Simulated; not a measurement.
System: rock-salt TbN. Method: r²SCAN (plane waves, PAW).

Numerical settings: plane-wave cutoff 560 eV, 20×20×20 k mesh, Fermi–Dirac smearing 0.05 eV, spin-polarised with parallel moments, scalar-relativistic PAW data made under PBE.

Cell (relaxed at this level):

```
TbN
1.0
    0.00000     2.44729     2.44729
    2.44729     0.00000     2.44729
    2.44729     2.44729     0.00000
Tb N
1 1
Direct
  0.00000   0.00000   0.00000
  0.50000   0.50000   0.50000
```
Starting moments (μB, in the order of the record's atoms Tb N): 6.0 0.0.

**Question.** Estimate the bulk modulus B0 and pressure derivative B′ of the bulk modulus that the calculation returns.

**Answer.** 
- bulk modulus B0: 154 GPa
- pressure derivative B′ of the bulk modulus: 4.1

Note: the magnetic order was assumed, not searched for or taken from measurement; the 4f shell is treated without U or exact exchange, so its levels and filling can be wrong.

Spin–orbit coupling is not included; it can open a gap where bands touch, and shift volumes and moduli.

Computing time: roughly 18 core-minutes.
